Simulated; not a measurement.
Base system: W in the bcc (W type) structure (space group Im-3m, No. 229; a = 3.1693 Å).

The other end (x = 1) is Os in the bcc (W type) structure (space group Im-3m, No. 229; a hypothetical phase, not in the database extracts checked): 14.47 Å³/atom, gap zero; this end may not be an ambient phase.

Method: r2SCAN, no SOC.

Before the change:

* **Shortest interatomic distance**: 2.745 Å
* **Band gap**: zero

Now apply this change: a fraction x = 0.667 of the W sites is given to Os, ordered in a cell of 3 atoms (starting symmetry I4/mmm) and fully relaxed.

Starting cell:

```
CELL_PARAMETERS angstrom
      0.00000    -3.10408     0.00000
      0.00000     0.00000    -3.10408
      4.65611     1.55204     1.55204
ATOMIC_POSITIONS crystal
  W  0.00000 0.00000 0.00000
  Os 0.33333 0.33333 0.66667
  Os 0.66667 0.66667 0.33333
```

Task: Estimate the effect on the mixing energy, shortest interatomic distance and band gap.

Result: The mixing energy comes out as -0.12 eV/atom (to 0.01 eV only: unlike meshes or grids) (against an end that may be hypothetical); the shortest interatomic distance decreases by 0.090 Å, from 2.745 Å to 2.655 Å; the band gap stays zero.

These are small ordered cells, not random alloys; other orderings at the same x differ. Whether these cells are dynamically stable was not tested. All final runs are without spin polarisation.
